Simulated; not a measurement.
# Al: stress against strain

Al (fcc, Fm-3m, 15.924 Å³/atom at rest) under an equal strain ε in the (001) plane with the normal axis free, as in a coherent film. r2SCAN in a plane-wave DFT program (PAW, default set), 500 eV, 28×28×28 Γ-centred mesh, Fermi-Dirac smearing 0.10 eV; ions are relaxed within the symmetry of each cell. Stress is positive for a compressed cell.

Here s stands for strain and y for stress xx.

```
strain (%)  stress xx (GPa)
----------  ---------------
-3.00                     ?
-1.50                  2.25
-1.00                  1.39
-0.50                  0.65
0.00                   0.00
0.50                  -0.61
1.00                  -1.26
1.50                  -1.94
```

Task: Using a straight line, estimate the missing y at s = -3.00 from the other rows, showing the fit.

Result: Means: s 0, y 0.069. About the means, the sum of products is -9.5650 and the sum of squares of s is 7.0000; the slope is their ratio. Least squares gives y = 0.069 - 1.3664·s. Residuals (row less fit): 0.131, -0.045, -0.102, -0.069, 0.004, 0.037, 0.041; standard error 0.087 (degrees of freedom: 5). The slope gives a mean biaxial stiffness of this plane over the fitted strains, 137 GPa; the elastic modulus at zero strain is lower, as the rows at ±0.50 show. At the withheld row, y = 0.069 - 1.3664 × (-3.0) = 4.168 GPa. The calculation gives 5.36 GPa, 1.192 GPa above the prediction (16.3 % of the range of y in the table). The row lies outside the fitted rows, so this is an extrapolation. From the scatter of the fitted rows alone, a prediction at this place has a standard error of 0.135 GPa, so the miss is 8.8 times that.

One order more, fitted to all 13 runs of the series, follows each within 0.16, so the miss comes mainly from curvature that a straight line leaves out. In a metal these values are sensitive to mesh and smearing; energies are taken to zero smearing, stresses follow the free energy. Rows are the converged runs of the series near zero and its far end; series whose fitted rows scatter by over a few per cent of the range, as at a crossing or softening among them, aren't shown in this form. Most that stay on the fit to the last digits aren't either.
